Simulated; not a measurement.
## Several settings converged on a (001) slab of BaIF (cut from a parent of space group no. 129; 6 atoms in the cell)

```xyz
6
Lattice="4.7276 0.0000 0.0000 0.0000 4.7276 0.0000 0.0000 0.0000 19.6177" Properties=species:S:1:pos:R:3 pbc="T T T"
Ba     0.0000     2.3638     8.4467
Ba     2.3638     0.0000    11.1710
I      2.3638     0.0000     7.0000
I      0.0000     2.3638    12.6177
F      2.3638     2.3638     9.8089
F      0.0000     0.0000     9.8089
```

Base method: PBEsol, default PAW files made with PBE (plane waves).

Base settings: basis.ecutwfc = 30.9 Ry; kpoints.mp_grid.grid = 5 5 1; hamiltonian.xc = pbesol; hamiltonian.pseudopotentials = {kind: paw} (the program's default PAW files); scf.occupations.method = fermi_dirac; scf.occupations.width = 0.0015 Ry.

The count of work is k-points × plane waves × bands × iterations; it is no time. Core times come from one kind of shared machine, to one figure; runs under 30 s give none.

**The vacuum**

The mesh stays at the base's, so the ladder's end is converged at best in this setting alone.

Only quantities that move along the ladder and can be compared are tabulated.

```csv
vacuum between outermost atoms (Å),free energy less the last step's (meV/atom),largest difference of a force vector from the last step's (eV/Å),gap on the mesh (eV),count of work / last
3.0,-12.15,0.188,4.165,0.24
4.0,-4.19,0.040,4.334,0.27
5.0,-1.27,0.009,4.430,0.30
6.0,-0.40,0.002,4.481,0.33
7.0,-0.09,0.001,4.483,0.35
8.0,-0.02,0.000,4.484,0.38
10.0,0.01,0.000,4.484,0.44
12.0,0.03,0.000,4.484,0.49
14.0,0.01,0.000,4.484,0.55
17.0,0.01,0.000,4.484,0.63
20.0,0.01,0.000,4.484,0.72
25.0,0.02,0.000,4.484,0.86
30.0,0.00,0.000,4.484,1.0
```

Smallest vacuum between outermost atoms (Å) that holds the forces within 0.005 eV/Å of the last step, with all finer ones: 6.0, at 0.33 of the last step's count of work; the step before is off by 0.009 eV/Å.

Smallest vacuum between outermost atoms (Å) that holds the free energy within 2 meV/atom of the last step, with all finer ones: 5.0, at 0.30 of the last step's count of work; the step before is off by 4.2 meV/atom.

Smallest vacuum between outermost atoms (Å) that holds the gap on the mesh within 0.05 eV of the last step, with all finer ones: 6.0, at 0.33 of the last step's count of work; the step before is off by 0.054 eV.

**The plane-wave cutoff**

The mesh stays at the base's, so the ladder's end is converged at best in this setting alone.

Only quantities that move along the ladder and can be compared are tabulated.

| basis.ecutwfc | free energy less the last step's (meV/atom) | largest difference of a force vector from the last step's (eV/Å) | gap on the mesh (eV) | count of work / last |
|---|---|---|---|---|
| 15.4 Ry | 4879.11 | 0.110 | 4.493 | 0.14 |
| 18.4 Ry | 1302.23 | 0.102 | 4.478 | 0.19 |
| 21.7 Ry | 293.35 | 0.045 | 4.483 | 0.21 |
| 26.1 Ry | 35.14 | 0.003 | 4.484 | 0.27 |
| 30.9 Ry | 2.49 | 0.001 | 4.484 | 0.36 |
| 37.1 Ry | 0.54 | 0.000 | 4.484 | 0.47 |
| 46.3 Ry | 0.29 | 0.000 | 4.484 | 0.66 |
| 61.7 Ry | 0.00 | 0.000 | 4.484 | 1.0 |

Coarsest basis.ecutwfc that holds the forces within 0.02 eV/Å of the last step, with all finer ones: 26.1 Ry, at 0.27 of the last step's count of work; the step before is off by 0.045 eV/Å.

Coarsest basis.ecutwfc that holds the free energy within 2 meV/atom of the last step, with all finer ones: 37.1 Ry; the step before is off by 2.5 meV/atom.

**The depth of the relaxed slab**

On the (001) slab of BaIF (cut from a parent of space group no. 129; 12 atoms in the cell), and deeper slabs.

In this ladder: relax = atoms; relax.f_tol = 0.02 eV/Å.

The mesh stays at the base's, so the ladder's end is converged at best in this setting alone.

Only quantities that move along the ladder and can be compared are tabulated.

| atoms | gap on the mesh (eV) | relaxation steps | core time / last (rough) |
|---|---|---|---|
| 12 | 4.112 | 6 | 0.3 |
| 18 | 4.014 | 7 | 0.6 |
| 24 | 3.976 | 7 | 1 |

Smallest size that holds the gap on the mesh within 0.1 eV of the last step, with all finer ones: 18; the step before is off by 0.14 eV.

On the base run: the starting cell comes from a database of computed structures (which also holds hypothetical and non-ambient phases and stackings), without a prior relaxation at this level. The slab is cut from that crystal, and its faces are unrelaxed. Its lattice was rescaled by up to half a per cent. Spin-orbit coupling is off. Spin polarisation is off, though cut faces can carry moments; a gap of a slab can lie between surface states.

Left out of this page: 1 run of the series outside the window shown, repeating another row's setting, or not comparable.

Keys are those of the program.
